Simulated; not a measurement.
Cell of blue-P on blue-P (facing atoms over hollows or bridges; blue-P a predicted or substrate-bound sheet, here free), atoms relaxed in a fixed cell by PBE without a dispersion term, which leaves the sheets too far apart:

```
P
1.0
    3.25388     0.00000     0.00000
   -1.62694     2.81794     0.00000
    0.00000     0.00000    23.83000
P
4
Direct
  0.33333   0.66667   0.34712
  0.66667   0.33333   0.39947
  0.00000   0.00000   0.60053
  0.66667   0.33333   0.65288
```

All values below come from PBE (plane waves to 420 eV, PAW). Spin–orbit coupling is left out. Its k-point mesh 12×12×1, Fermi–Dirac width 0.01 eV. A dipole correction is on.

Q: Give the plane-averaged electrostatic potential energy of an electron along the normal (the smooth PAW potential), about its mean over the cell, from 5 Å under the lowest atom to 5 Å over the highest.

A: 
```
z (Å) | V (eV)
    3.277 | ############################## 3.69
    3.426 | ############################## 3.69
    3.575 | ############################## 3.69
    3.723 | ############################## 3.69
    3.872 | ############################## 3.69
    4.021 | ############################## 3.69
    4.170 | ############################## 3.69
    4.319 | ############################## 3.69
    4.468 | ############################## 3.69
    4.617 | ############################## 3.69
    4.766 | ############################## 3.69
    4.915 | ############################## 3.69
    5.064 | ############################## 3.69
    5.213 | ############################## 3.69
    5.362 | ############################## 3.68
    5.511 | ############################## 3.68
    5.660 | ############################## 3.67
    5.809 | ############################## 3.65
    5.957 | ############################## 3.63
    6.106 | ############################## 3.59
    6.255 | ############################## 3.54
    6.404 | ############################## 3.46
    6.553 | ############################# 3.33
    6.702 | ############################# 3.14
    6.851 | ############################# 2.84
    7.000 | ############################ 2.39
    7.149 | ########################### 1.71
    7.298 | ######################### 0.69
    7.447 | ###################### -0.87
    7.596 | ################## -3.29
    7.745 | ############# -6.45
    7.894 | ######## -9.66
    8.043 | ### -12.23
    8.192 | # -13.79
    8.341 |  -14.29
    8.489 | # -13.83
    8.638 | ### -12.70
    8.787 | #### -11.61
    8.936 | ##### -11.37
    9.085 | #### -12.14
    9.234 | ## -13.37
    9.383 |  -14.19
    9.532 |  -14.14
    9.681 | ## -13.07
    9.830 | ###### -10.94
    9.979 | ########### -7.94
   10.128 | ################ -4.67
   10.277 | ##################### -1.85
   10.426 | ######################## 0.07
   10.575 | ########################## 1.29
   10.723 | ########################### 2.12
   10.872 | ############################ 2.66
   11.021 | ############################# 3.02
   11.170 | ############################# 3.25
   11.319 | ############################## 3.40
   11.468 | ############################## 3.50
   11.617 | ############################## 3.55
   11.766 | ############################## 3.58
   11.915 | ############################## 3.59
   12.064 | ############################## 3.58
   12.213 | ############################## 3.55
   12.362 | ############################## 3.50
   12.511 | ############################## 3.40
   12.660 | ############################# 3.25
   12.809 | ############################# 3.02
   12.958 | ############################ 2.66
   13.107 | ########################### 2.12
   13.255 | ########################## 1.29
   13.404 | ######################## 0.07
   13.553 | ##################### -1.85
   13.702 | ################ -4.67
   13.851 | ########### -7.94
   14.000 | ###### -10.94
   14.149 | ## -13.07
   14.298 |  -14.14
   14.447 |  -14.19
   14.596 | ## -13.37
   14.745 | #### -12.14
   14.894 | ##### -11.37
   15.043 | #### -11.61
   15.192 | ### -12.70
   15.341 | # -13.83
   15.489 |  -14.29
   15.638 | # -13.79
   15.787 | ### -12.23
   15.936 | ######## -9.66
   16.085 | ############# -6.45
   16.234 | ################## -3.29
   16.383 | ###################### -0.87
   16.532 | ######################### 0.69
   16.681 | ########################### 1.71
   16.830 | ############################ 2.39
   16.979 | ############################# 2.84
   17.128 | ############################# 3.14
   17.277 | ############################# 3.33
   17.426 | ############################## 3.46
   17.575 | ############################## 3.54
   17.724 | ############################## 3.59
   17.872 | ############################## 3.63
   18.021 | ############################## 3.65
   18.170 | ############################## 3.67
   18.319 | ############################## 3.68
   18.468 | ############################## 3.68
   18.617 | ############################## 3.69
   18.766 | ############################## 3.69
   18.915 | ############################## 3.69
   19.064 | ############################## 3.69
   19.213 | ############################## 3.69
   19.362 | ############################## 3.69
   19.511 | ############################## 3.69
   19.660 | ############################## 3.69
   19.809 | ############################## 3.69
   19.958 | ############################## 3.69
   20.107 | ############################## 3.70
   20.256 | ############################## 3.70
   20.404 | ############################## 3.70
   20.553 | ############################## 3.70
```
